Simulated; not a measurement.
The starting structures come from a database of crystals and need not be the phases stable at ambient conditions.

 Where the default PAW files enter, the runs use the earlier of the program's two default sets.

Consider the following.

```
HfO4Si
1.0
    5.96449     0.00000     0.00000
    0.00000     6.55340     0.00000
    2.98224    -3.27670     3.27670
Hf Si O
2 2 8
Direct
  0.00000   0.00000   0.00000
  0.75000   0.50000   0.00000
  0.25000   0.50000   0.00000
  0.50000   0.00000   0.00000
  0.68080   0.81489   0.00000
  0.24569   0.68511   0.37022
  0.68080   0.18511   0.00000
  0.61591   0.31489   0.62978
  0.06920   0.68511   0.00000
  0.13409   0.18511   0.37022
  0.06920   0.31489   0.00000
  0.50431   0.81489   0.62978
```

Space group of this cell: I4_1/amd. The cell is taken as given; by r2SCAN its mean pressure is 2.1 GPa.

Level of theory: r2SCAN (plane waves, PAW).

The current runs along the normal of the first two printed vectors; no spin-orbit coupling. Scaled by the factor s: the length along the current (ions clamped). Meshes 10×10×10 and 6×6 across the current in all rows.

| s | mean pressure (GPa) | slowest mid-gap decay constant κ (1/Å) |
|---|---|---|
| 0.97 | 10.6 | 0.432 |
| 1.00 | 2.1 | 0.419 |
| 1.03 | -4.6 | ? |

Question: Take the slope of the slowest mid-gap decay constant κ against ln s from the two given rows, extrapolate to s = 1.03, and say what the run there gives.

Answer: Slope = (0.432 − 0.419) / ln 0.97 = -0.427 1/Å. The line gives 0.419 + (-0.427) × ln 1.03 = 0.406 1/Å. The run gives 0.404 1/Å, 0.002 1/Å under the line, 19 % of the predicted step.
